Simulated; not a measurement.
(AlN)3/(ZnO)5 wurtzite (11-20) superlattice on ZnO

A (11-20) superlattice of 3 layers of AlN and 5 of ZnO (both in the wurtzite type), in-plane lattice that of ZnO; the cell holds Al6N6Zn10O10.

All values below come from PBE (plane waves to 420 eV, PAW). Scalar-relativistic, without spin–orbit coupling; PBE gaps are too small against experiment. Its k-point mesh 4×5×2, Fermi–Dirac width 0.01 eV.

```
Item                                                                                              Value
----------------------------------------------------------------------  -------------------------------
period                                                                                          12.73 Å
in-plane lattice vector                                                                         5.680 Å
strain of bulk AlN held on this lattice, in plane and along the normal  +4.77 and +5.49 %, then -2.22 %
PBE gap of the superlattice over the mesh and listed points off it                              1.32 eV
```

```xyz
32
Lattice="5.6802 0.0000 0.0000 0.0000 5.2938 0.0000 0.0000 0.0000 12.7342" Properties=species:S:1:pos:R:3 pbc="T T T"
Al    -0.0248    -0.0472     0.0054
N     -0.0914     1.8784     0.0324
Al     3.8117     2.5997     0.0054
N      3.8782     4.5253     0.0324
Al     2.8511    -0.0862     1.5045
N      2.7851     1.9018     1.5045
Al     0.9357     2.5607     1.5045
N      1.0017     4.5487     1.5045
Al    -0.0248    -0.0472     3.0037
N     -0.0914     1.8784     2.9767
Al     3.8117     2.5997     3.0037
N      3.8782     4.5253     2.9767
Zn     2.8841    -0.0331     4.5267
O      2.9060     2.0696     4.5275
Zn     0.9027     2.6138     4.5267
O      0.8808     4.7165     4.5275
Zn    -0.0228     0.0541     6.2288
O      0.0289     2.0638     6.2461
Zn     3.8096     2.7010     6.2288
O      3.7579     4.7107     6.2461
Zn     2.8180     0.0650     7.8717
O      2.8629     2.0720     7.8717
Zn     0.9688     2.7119     7.8717
O      0.9239     4.7189     7.8717
Zn    -0.0228     0.0541     9.5145
O      0.0289     2.0638     9.4972
Zn     3.8096     2.7010     9.5145
O      3.7579     4.7107     9.4972
Zn     2.8841    -0.0331    11.2166
O      2.9060     2.0696    11.2158
Zn     0.9027     2.6138    11.2166
O      0.8808     4.7165    11.2158
```
